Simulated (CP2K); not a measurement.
CP2K run on HfTeSe (P3m1, 3 atoms in the cell): self-consistent single point.

Method of the run: PBEsol, GPW, DZVP-MOLOPT-SR-GTH basis, GTH-PBE potentials (GTH_POTENTIALS) (CP2K 2026.2).

```
CELL_PARAMETERS angstrom
      3.86459     0.00000     0.00000
     -1.93230     3.34683     0.00000
      0.00000     0.00000     6.73573
ATOMIC_POSITIONS crystal
  Hf 0.00000 0.00000 0.98919
  Te 0.66667 0.33333 0.25072
  Se 0.33333 0.66667 0.76752
```

Reference input (self-consistent single point, DFT PBEsol, GPW, DZVP-MOLOPT-SR-GTH basis, GTH-PBE potentials (GTH_POTENTIALS)): CUTOFF = 500 Ry; REL_CUTOFF = 60 Ry; SMEAR/METHOD = FERMI_DIRAC; ELECTRONIC_TEMPERATURE = 1160.45 K; KPOINTS/SCHEME = MONKHORST-PACK 5 5 3; XC_FUNCTIONAL = PBE:PBESOL; Hf/BASIS_SET = DZVP-MOLOPT-SR-GTH-q12; Hf/POTENTIAL = GTH-PBE-q12; Te/BASIS_SET = DZVP-MOLOPT-SR-GTH-q6; Te/POTENTIAL = GTH-PBE-q6; Se/BASIS_SET = DZVP-MOLOPT-SR-GTH-q6; Se/POTENTIAL = GTH-PBE-q6. This run's input differs from it in these lines:

```diff
@@ -35,4 +35,4 @@
       &SMEAR ON
-        METHOD FERMI_DIRAC
-        ELECTRONIC_TEMPERATURE [K] 1160.45
+        METHOD MARZARI_VANDERBILT
+        SIGMA [eV] 0.01
       &END SMEAR
@@ -40,3 +40,4 @@
     &KPOINTS
-      SCHEME MONKHORST-PACK 5 5 3
+      SCHEME MONKHORST-PACK 8 8 5
+      GAMMA_CENTERED T
     &END KPOINTS
```

Output, abridged:

```
 SCF WAVEFUNCTION OPTIMIZATION

  Step     Update method      Time    Convergence         Total energy    Change
     1 NoMix/Diag. 0.30E+00      -     1.61075685       -67.0145866419 -6.70E+01
     2 Broy./Diag. 0.30E+00      -     0.05075368       -67.4652879580 -4.51E-01
     3 Broy./Diag. 0.30E+00      -     0.20167684       -67.1520494283  3.13E-01
     4 Broy./Diag. 0.30E+00      -     0.06822863       -66.9383956494  2.14E-01
     5 Broy./Diag. 0.30E+00      -     0.03967696       -66.9420620954 -3.67E-03
     6 Broy./Diag. 0.30E+00      -     0.01444391       -66.8709153508  7.11E-02
   [... 10 lines left out ...]
    17 Broy./Diag. 0.30E+00      -     0.00000431       -66.8362211087 -1.22E-05
    18 Broy./Diag. 0.30E+00      -     0.00000329       -66.8362216904 -5.82E-07
    19 Broy./Diag. 0.30E+00      -     0.00000102       -66.8362196020  2.09E-06
    20 Broy./Diag. 0.30E+00      -     0.00000018       -66.8362182841  1.32E-06
  *** SCF run converged in    20 steps ***

  Overlap energy of the core charge distribution:               0.00000000177702
  Self energy of the core charge distribution:               -110.11282124206812
  Core Hamiltonian energy:                                     23.46134213427247
  Hartree energy:                                              29.66696928354053
  Exchange-correlation energy:                                 -9.85170595858546
  Smearing free energy correction:                             -0.00000250295969
  Fermi energy:                                                 0.19804819879654

  Total energy:                                               -66.83621828405724

 ENERGY| Total FORCE_EVAL ( QS ) energy [hartree]            -66.836223640709733

 FORCES| Atomic forces [hartree/bohr]
   [... lines left out ...]

 STRESS| Analytical stress tensor [bar]
 STRESS|                        x                   y                   z
 STRESS|      x       -3.90071060271E+03  -3.15371346025E-01  -6.20867919496E-01
 STRESS|      y       -3.15371346025E-01  -3.90106768646E+03   3.53355811248E-01
 STRESS|      z       -6.20867919496E-01   3.53355811248E-01   1.23021220940E+04
 STRESS| 1/3 Trace                                             1.50011460161E+03
```

The run converged in 20 iterations. Against the reference run the free energy drops by 15.9 meV/atom, the pressure moves little (0.17 to 0.15 GPa) and the largest force goes from 0.885 to 0.838 eV/Å.

The starting cell comes from a database of computed structures (which also holds hypothetical and non-ambient phases and stackings), without a prior relaxation at this level. Its lattice was rescaled by up to half a per cent. One atom was moved a little off its site on purpose. Values carry the incompleteness of an atom-centred basis. The potentials were made for another functional than the one used.

Cost on one core of a shared machine: roughly 50 s.
